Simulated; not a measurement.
Model: Si(111) 1x1 surface, 6 top atoms, 3 bilayers, bottom bilayer H-capped and fixed, every top atom capped by H; cell 11.5 x 6.6 Å; two neighbouring H replaced by SH; about 7 Å thick over the host's atoms, 18 atoms held. The numbers are results of PBE-D3(BJ) (plane waves to 420 eV, PAW), not measurements. Sampling: 1x2x1 k points. The slab states were run without spin polarisation. Results hold for this slab, coverage and mesh. No zero-point or entropy terms are included. Each state was relaxed from one prepared geometry.

End state of this step: TMA exchanges a ligand with a surface S-H group and alkane forms. Atoms near the product:

```
atom    x (Å)   y (Å)   z (Å)
------  -----  ------  ------
H(29)   3.857   0.048  11.014
H(44)   7.639   0.156  10.994
S(46)   5.419   3.034  11.635
H(47)   4.412   0.661  13.483
S(48)   1.835  -3.180  11.678
Al(a0)  6.723  -2.733  13.202
C(a1)   4.975  -0.261  13.669
H(a2)   5.857  -0.229  13.013
H(a3)   4.339  -1.119  13.422
H(a4)   5.282  -0.303  14.720
C(a5)   6.103  -3.384  14.942
H(a6)   5.013  -3.516  14.976
H(a7)   6.556  -4.365  15.157
H(a8)   6.394  -2.705  15.756
C(a9)   8.421  -1.781  13.025
H(a10)  9.228  -2.433  13.395
H(a11)  8.684  -1.463  12.012
H(a12)  8.412  -0.890  13.671
```

Q: What energy does it take to move CH4 into the gas, one a cell, with the surface relaxed behind it, and what are its closest contacts before it leaves?

A: 0.26 eV. Its closest contacts to the rest of the cell: H(47)...H(29) 2.60 Å, H(a2)...Al(a0) 2.66 Å, H(a3)...H(29) 2.72 Å.

Here TMA is trimethylaluminium monomer, Al(CH3)3.
